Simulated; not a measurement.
The starting structures come from a database of crystals and need not be the phases stable at ambient conditions.

By PBEsol, the system below comes out a metal.

Number of open channels a spin (the run has no spin polarisation) at the Fermi level over the two-dimensional zone of Re₃W (I4/mmm, not sure to be the ambient phase, 4 atoms a cell, 15.4 Å³ an atom, -11 GPa at this level), current along the normal of (100), in fractions of the in-plane reciprocal vectors; no spin-orbit coupling.

Computed with PBEsol (plane waves, PAW).

```
|777555221333533312255577|
|777652236333333363225677|
|766532266635753666223566|
|593233566663536666533239|
|756353677779797777635365|
|257653777779597777735675|
|756353677779797777635365|
|593233566663536666533239|
|766532266635753666223566|
|777652236333333363225677|
|777555221333533312255577|
|777555520057775002555577|
```
Scale: ten equal steps from 2 (start of '0') to 10 (end of '9'), in the order '0123456789'; x runs from -0.500 to 0.458, y from -0.500 (bottom) to 0.417 (top).

Q: The cell's area is 31.18 Å². Estimate the mean number of channels and the conductance per area of one spin.

A: Mean 6.24 channels, 0 % of the zone closed; G/A = 3.874 × 10⁻⁵ S × 6.24 / 31.18 Å² = 0.78 × 10¹⁵ S/m².
